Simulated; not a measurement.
Input:

End structure of Cl on the 1x1 (001) surface of tetragonal WSi2 (cut with top plane Si), one in a 2x2 cell, started at the site 'top Si':

```
CELL_PARAMETERS angstrom
      6.45834     0.00000     0.00000
      0.00000     6.45834     0.00000
      0.00000     0.00000    26.00000
ATOMIC_POSITIONS crystal
  Si 0.00000 0.00000 0.37698
  Si 0.00000 0.50000 0.37698
  Si 0.50000 0.00000 0.37698
  Si 0.50000 0.50000 0.37698
  W  0.25000 0.25000 0.42580
  W  0.25000 0.75000 0.42580
  W  0.75000 0.25000 0.42580
  W  0.75000 0.75000 0.42580
  Si 0.00000 0.00000 0.47544
  Si 0.00000 0.50000 0.47544
  Si 0.50000 0.00000 0.47544
  Si 0.50000 0.50000 0.47544
  Si 0.25000 0.25000 0.52368
  Si 0.25000 0.75000 0.52499
  Si 0.75000 0.25000 0.52499
  Si 0.75000 0.75000 0.52466
  W  0.00160 0.00160 0.57450
  W  0.00160 0.49840 0.57450
  W  0.49840 0.00160 0.57450
  W  0.49840 0.49840 0.57450
  Si 0.25000 0.25000 0.62509
  Si 0.25000 0.75000 0.62394
  Si 0.75000 0.25000 0.62394
  Si 0.75000 0.75000 0.62235
  Cl 0.25000 0.25000 0.70594
```

Slab: 25 atoms, 6.4 Å thick at the start under the adsorbate (thin: gaps and levels are the slab's own); k 5x5x1, smearing 0.1 eV, dipole-corrected; single point; on the structure that PBE left under its start's symmetry; no spin, no spin-orbit, no U, no dispersion correction. At the end it is bonded to Si. In PBE it is, or lies within 0.03 eV of, the lowest of the starts that converged; the order may differ at this level.

A negative adsorption energy means that the adsorbate is more stable on the surface than in its reference.

### Question
Give the change of the work function at the level r2SCAN, at the PBE geometry.

### Answer
0.47 eV

### Question
Predict the adsorption energy against ½ Cl2(g) at the same level from r2SCAN, at the PBE geometry.

### Answer
-2.37 eV

### Question
Give the change of the step from the bottom to the top vacuum level, against the clean slab at the level r2SCAN, at the PBE geometry.

### Answer
0.50 eV

### Question
What work function of the top face does r2SCAN, at the PBE geometry give?

### Answer
5.06 eV
